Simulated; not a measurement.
A set of related cells and their density of states at the Fermi level.

Cell A: Si (diamond, Fd-3m), 2 atoms in the cell, k-point mesh 10×10×10 on the run's own vectors.
```
Si
1.0
    0.00000     2.73499     2.73499
    2.73499     0.00000     2.73499
    2.73499     2.73499     0.00000
Si
2
Direct
  0.75000   0.75000   0.75000
  0.50000   0.50000   0.50000
```

Cell B: NiSi (Pnma), 8 atoms in the cell; spin state with PBE: no moments, k-point mesh 10×8×6 on the run's own vectors.
```cif
data_Ni4Si4
_chemical_formula_sum 'Si4 Ni4'
_space_group_name_H-M_alt 'P 1'
_space_group_IT_number 1
_cell_length_a 3.37424
_cell_length_b 5.15655
_cell_length_c 5.61927
_cell_angle_alpha 90.000
_cell_angle_beta 90.000
_cell_angle_gamma 90.000
loop_
_space_group_symop_operation_xyz
  'x, y, z'
loop_
_atom_site_label
_atom_site_type_symbol
_atom_site_fract_x
_atom_site_fract_y
_atom_site_fract_z
_atom_site_occupancy
Si1 Si 0.25000 0.17874 0.41598 1
Si2 Si 0.75000 0.82126 0.58402 1
Si3 Si 0.75000 0.32126 0.91598 1
Si4 Si 0.25000 0.67874 0.08402 1
Ni1 Ni 0.75000 0.49170 0.31154 1
Ni2 Ni 0.25000 0.50830 0.68846 1
Ni3 Ni 0.25000 0.00830 0.81154 1
Ni4 Ni 0.75000 0.99170 0.18846 1
```

Plane-wave PAW calculations with the program, its default PAW set, cutoff 420 eV, 500 eV for r2SCAN. The structures are at rest with PBE; other levels are single points on them. Neutral cells; Fermi-Dirac smearing of at most 0.05 eV in the solids, energies taken to zero width. The lattices are those relaxed with PBE, so at other levels the solids can be strained, which adds to the spread. The structures are the rest points that the relaxations reached, not proven lowest. A dispersion term ran beside these levels; it doesn't touch the electrons. Both spins, broadened by a Gaussian of 0.2 eV on the run's mesh.

### Question
What does r2SCAN give for the density of states at the Fermi level of each cell (states/eV per atom)?

### Answer
```tsv
cell	r2SCAN
A	0 (gapped)
B	0.25
```

With r2SCAN the value of B exceeds that of A by 0.25 states/eV per atom.

### Question
How do the other levels compare?

### Answer
| cell | PBE |
|---|---|
| A | 0 (gapped) |
| B | 0.26 |

With PBE the value of B exceeds that of A by 0.26 states/eV per atom.
